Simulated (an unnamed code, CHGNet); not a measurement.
Equilibrium volume per atom of MoS₂ (layered 3R polytype, R3m, No. 160; start mp-1434) at several levels of theory

No measured value is used here.

```
level (code)           value (Å³/atom)
---------------------  ---------------
CHGNet 0.3.0 (CHGNet)            25.88
LDA (unnamed code)                     16.91
PBE (unnamed code)                     21.63
PBEsol (unnamed code)                  17.92
PBE-D3(BJ) (unnamed code)              17.21
PBE-D4 (unnamed code)                  17.37
```

CHGNet 0.3.0: the cell moved over 20 % in volume from its start, as the layers drifted apart (c = 26.37 Å, against 22.16 Å in PBE), so its value is no well-defined equilibrium volume of the bound crystal. CHGNet 0.3.0, LDA, PBE, PBEsol, PBE-D3(BJ), PBE-D4: the relaxation could not lower the start's symmetry, so the cell can be a saddle point above a distorted one. The unnamed code's density-functional and Hartree–Fock values are scalar-relativistic unless marked +SOC, with PAW data made under PBE.

Machine-learned potentials (CHGNet 0.3.0) are trained on DFT data, which may include these solids.

The unnamed code is a first-principles code.
